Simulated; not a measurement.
Consider the energy of the reaction as written. Reaction: cell B + Rh (fcc) → cell A. The sign is products less reactants.

Cell A: a stack of composition RhSi15H8O34 on the in-plane vectors of Rh (fcc, Fm-3m) (111), but not a cut of that crystal, 58 atoms, rectangular cell of 8.13 × 9.39 Å (76.3 Å²), symmetry P1 within 0.02 Å, 10.7 Å thick under 17 Å of vacuum, so it may be strained; planes from bottom to top: H4O4 | Si4O8 | RhSi10O17 | SiH4O5, its two faces unlike (dipole correction applied); a model cell; spin state with PBE: run without spin, k-point mesh 5×4×1.
Cell A is a hydroxylated silica slab with a single Rh atom on it, and cell B is the slab without Rh. Cell A has an odd number of electrons, so its ground state has an unpaired spin, which a run without spin leaves out; the reaction energy is then likely too high.
```xyz
58
Lattice="8.1287 0.0000 0.0000 0.0000 9.3863 0.0000 0.0000 0.0000 27.7969" Properties=species:S:1:pos:R:3 pbc="T T T"
O      3.7190     9.4640    11.9400
O      7.8907     4.4362    10.7711
O      5.3525     8.9912     9.8641
O      4.2154     1.9070    16.1448
O      1.5216     2.2245    15.8914
O      7.6793     8.0750    18.1375
O      2.4409     5.0669    10.7081
O      1.3146     1.1625    12.1949
O      6.7654     6.4993    13.3637
O      5.3324     5.0252    15.0091
O      0.5102     6.8928    11.4581
O      5.9211    -0.1462    16.4695
O      6.9084     2.1916    11.7604
O      2.5514     9.2673    14.3248
O      0.9643     7.2679    13.9967
O      6.9945     6.7684    16.0123
O      2.9602     4.2137    15.3107
O      7.8083     1.8710    14.2004
O      1.6089     8.0453    16.4858
O      6.8283     2.4173    16.4870
O      4.3467     6.9211    11.0279
O      0.7122     6.0474     8.9259
O      2.6682     8.4719     9.6859
O      7.4311     9.0266    12.6883
O      3.3896     6.8411    15.0512
O      5.3712     1.3967    18.4932
O      3.2588     2.1881    13.6792
O      3.6237     5.2523    12.9689
O      7.8141     4.4132    14.7419
O      5.1685     4.3442    11.0398
Si     0.8798     5.6035    10.4891
Si     3.8309     5.3644    14.5521
Si     2.1214     7.8465    14.9589
Si     1.0861     7.5809    17.9390
Si     7.9653     7.4756    12.8240
Si     3.9174     5.3826    11.3868
Si     6.3989     7.8141    17.1202
Si     4.0196     8.4797    10.6413
Si     6.5669     3.4715    10.7699
Si     8.0605     2.9188    15.4960
Si     6.7943     5.6819    14.7957
Si     5.6049     1.4166    16.8625
Si     3.0291     2.5697    15.2680
Si     2.7128     0.8091    12.9848
Si     7.8658     1.2478    12.7162
H      5.5066     9.9412     9.7222
H      1.3058     6.7738     8.6694
H      1.9786     9.1030     9.9445
H      5.3296     2.2640    18.9193
O      2.0661     8.1465    19.1310
H      2.0115     9.0929    19.3303
O      1.2170     5.9173    18.1688
H      1.4504     5.7047    19.0883
O      5.1804     7.0942    17.9363
H      4.4920     7.6607    18.3185
O      6.3379     2.6891     9.3342
H      6.0139     3.2261     8.5966
Rh     1.3220     3.9999    17.1112
```

Cell B: a stack of composition Si15H8O34 on the in-plane vectors of Rh (fcc, Fm-3m) (111), but not a cut of that crystal, 57 atoms, rectangular cell of 8.13 × 9.39 Å (76.3 Å²), symmetry P1 within 0.02 Å, 10.5 Å thick under 17 Å of vacuum, so it may be strained; planes from bottom to top: Si7H4O18 | Si5O7 | SiO4 | Si | SiH4O5; a model cell; spin state with PBE: run without spin, k-point mesh 5×4×1.
```yaml
crystal:
  lattice:
    - [8.12874, 0.00000, 0.00000]
    - [0.00000, 9.38626, 0.00000]
    - [0.00000, 0.00000, 27.79685]
  atoms:
    - { symbol: O, position: [0.43333, 0.00835, 0.41383] }
    - { symbol: O, position: [0.96437, 0.45316, 0.40200] }
    - { symbol: O, position: [0.64632, 0.94071, 0.34628] }
    - { symbol: O, position: [0.48762, 0.17736, 0.57169] }
    - { symbol: O, position: [0.14809, 0.22382, 0.56008] }
    - { symbol: O, position: [0.96507, 0.90782, 0.64723] }
    - { symbol: O, position: [0.29321, 0.51704, 0.39862] }
    - { symbol: O, position: [0.13085, 0.08720, 0.43714] }
    - { symbol: O, position: [0.82588, 0.67127, 0.49279] }
    - { symbol: O, position: [0.63608, 0.53754, 0.55533] }
    - { symbol: O, position: [0.06522, 0.71152, 0.42772] }
    - { symbol: O, position: [0.70147, 0.96033, 0.59154] }
    - { symbol: O, position: [0.82690, 0.19703, 0.40966] }
    - { symbol: O, position: [0.34716, 0.94514, 0.50030] }
    - { symbol: O, position: [0.07986, 0.81117, 0.51702] }
    - { symbol: O, position: [0.86650, 0.70410, 0.58828] }
    - { symbol: O, position: [0.34767, 0.42729, 0.54722] }
    - { symbol: O, position: [0.90592, 0.19597, 0.49882] }
    - { symbol: O, position: [0.23404, 0.92840, 0.59068] }
    - { symbol: O, position: [0.82037, 0.22258, 0.58846] }
    - { symbol: O, position: [0.52118, 0.72269, 0.39556] }
    - { symbol: O, position: [0.07962, 0.62766, 0.33542] }
    - { symbol: O, position: [0.32924, 0.85691, 0.33691] }
    - { symbol: O, position: [0.87222, 0.93717, 0.45460] }
    - { symbol: O, position: [0.36930, 0.70549, 0.55106] }
    - { symbol: O, position: [0.59986, 0.15519, 0.65730] }
    - { symbol: O, position: [0.36646, 0.21401, 0.48453] }
    - { symbol: O, position: [0.47524, 0.57161, 0.47350] }
    - { symbol: O, position: [0.94423, 0.45011, 0.54550] }
    - { symbol: O, position: [0.62805, 0.44671, 0.40125] }
    - { symbol: Si, position: [0.10264, 0.57661, 0.39114] }
    - { symbol: Si, position: [0.45705, 0.56235, 0.53092] }
    - { symbol: Si, position: [0.25839, 0.84550, 0.54028] }
    - { symbol: Si, position: [0.16654, 0.91770, 0.64623] }
    - { symbol: Si, position: [0.95978, 0.78495, 0.47111] }
    - { symbol: Si, position: [0.48094, 0.56189, 0.41570] }
    - { symbol: Si, position: [0.80363, 0.83746, 0.62158] }
    - { symbol: Si, position: [0.48438, 0.88282, 0.37479] }
    - { symbol: Si, position: [0.80071, 0.36061, 0.38684] }
    - { symbol: Si, position: [0.95735, 0.27494, 0.54893] }
    - { symbol: Si, position: [0.82301, 0.59061, 0.54548] }
    - { symbol: Si, position: [0.65406, 0.12948, 0.60078] }
    - { symbol: Si, position: [0.33877, 0.25599, 0.54181] }
    - { symbol: Si, position: [0.31806, 0.06317, 0.45810] }
    - { symbol: Si, position: [0.93432, 0.10504, 0.44975] }
    - { symbol: H, position: [0.69829, 0.02627, 0.35876] }
    - { symbol: H, position: [0.15671, 0.70347, 0.32666] }
    - { symbol: H, position: [0.29291, 0.94208, 0.32028] }
    - { symbol: H, position: [0.68344, 0.13783, 0.68146] }
    - { symbol: O, position: [0.21429, 0.06460, 0.67446] }
    - { symbol: H, position: [0.32748, 0.09763, 0.67186] }
    - { symbol: O, position: [0.23599, 0.77211, 0.67187] }
    - { symbol: H, position: [0.35400, 0.75695, 0.66947] }
    - { symbol: O, position: [0.67211, 0.78204, 0.66279] }
    - { symbol: H, position: [0.71513, 0.71237, 0.68523] }
    - { symbol: O, position: [0.79454, 0.32572, 0.32914] }
    - { symbol: H, position: [0.78144, 0.40627, 0.30770] }
```

Reference: Rh (fcc, Fm-3m), 12 atoms in the cell, the relaxed perfect crystal repeated, atoms not moved again; spin state with PBE: run without spin, k-point mesh 5×4×16 on the run's own vectors.

Computed with an electronic-structure code (plane waves, PAW), the program's default PAW set, cutoff 420 eV, 500 eV for r2SCAN. The structures are at rest with PBE, within the held lattices; other levels are single points on them. Neutral cells; Fermi-Dirac smearing of at most 0.10 eV in the solids, energies taken to zero width. The lattices are those relaxed with PBE or held as stated, so at other levels the solids can be strained, which adds to the spread. Larger cells are relaxed on a coarser mesh till forces fall under 0.03 eV/Å, which some starts already meet. A dispersion term (D3(BJ), or D4 for r2SCAN) was computed beside these levels and is taken off wherever the name lacks it. The PAW files were made for PBE and serve at the other functionals too. Space groups of crystals are read within 0.01 Å. Nuclei at rest; no vibrational terms. Cells are local rest points, mostly with their start's symmetry. The d electrons get no Hubbard U. No correction for cell size.

Give the value at the level PBE.

5.11 eV, for cell B + Rh (fcc) → cell A.

List the value at the remaining levels and say how far they part.


```json
[
 {"Level": "r2SCAN", "value (eV)": "5.15", "less PBE": "0.04"}
]
```

The levels shown span only 0.04 eV, too little to tell them apart.

The program is a first-principles code.
